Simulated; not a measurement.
**How far to go with the k-point mesh at a smearing width of 0.02 eV: LaC₂ (Imm2, 3 atoms in the cell)**

```
LaC2
1.0
   -2.00510     2.44235     2.72873
    2.00510    -2.44235     2.72873
    2.00510     2.44235    -2.72873
La C
1 2
Direct
  0.00916   0.00916   0.00000
  0.63322   0.50000   0.13322
  0.36678   0.50000   0.86678
```

Method: PBEsol, default PAW files made with PBE (plane waves).

Base settings: basis.ecutwfc = 30.9 Ry; kpoints.mp_grid.grid = 11 11 11; hamiltonian.xc = pbesol; hamiltonian.pseudopotentials = {kind: paw} (the program's default PAW files); scf.occupations.method = gaussian; scf.occupations.width = 0.0073 Ry.

In this ladder: scf.occupations.width = 0.0015 Ry.

Only quantities that move along the ladder and can be compared are tabulated.

The count of work is k-points × plane waves × bands × iterations; it is no time. 

The starting cell comes from a database of computed structures (which also holds hypothetical and non-ambient phases and stackings), without a prior relaxation at this level. Its lattice was rescaled by up to half a per cent. One atom was moved a little off its site on purpose. In the base run, with a pressure of about -4 GPa the cell is away from its equilibrium volume at this level. The program's pressure includes its estimate of the finite-basis (Pulay) stress.

Steps (kpoints.mp_grid.grid): 4 4 4; 5 5 5; 6 6 6; 7 7 7; 8 8 8; 10 10 10; 12 12 12; 14 14 14; 17 17 17; 25 25 25.

### Question
What is the coarsest kpoints.mp_grid.grid that holds the pressure within 0.05 GPa of the last step, with all finer ones?

### Answer
8 8 8, at 0.037 of the last step's count of work; the step before is off by 0.09 GPa.

### Question
What is the state of the free energy at the end of the ladder?

### Answer
It swings up and down from mesh to mesh, less so on the finer ones, and still changes by 0.58 meV/atom over the last two steps. Smaller differences from the last step are not settled.

### Question
What is the coarsest kpoints.mp_grid.grid that holds the forces within 0.02 eV/Å of the last step, with all finer ones?

### Answer
10 10 10, at 0.078 of the last step's count of work; the step before is off by 0.026 eV/Å.

```tsv
kpoints.mp_grid.grid	free energy less the last step's (meV/atom)	pressure (GPa)	largest difference of a force vector from the last step's (eV/Å)	count of work / last
4 4 4	2.99	-4.06	0.012	0.0070
5 5 5	-5.96	-4.29	0.087	0.011
6 6 6	1.93	-4.00	0.040	0.018
7 7 7	4.70	-4.01	0.022	0.025
8 8 8	-0.12	-4.13	0.026	0.037
10 10 10	2.38	-4.06	0.004	0.078
12 12 12	-1.20	-4.11	0.008	0.13
14 14 14	0.58	-4.10	0.012	0.19
17 17 17	0.42	-4.09	0.002	0.33
25 25 25	0.00	-4.10	0.000	1.0
```

Keys are those of the program.
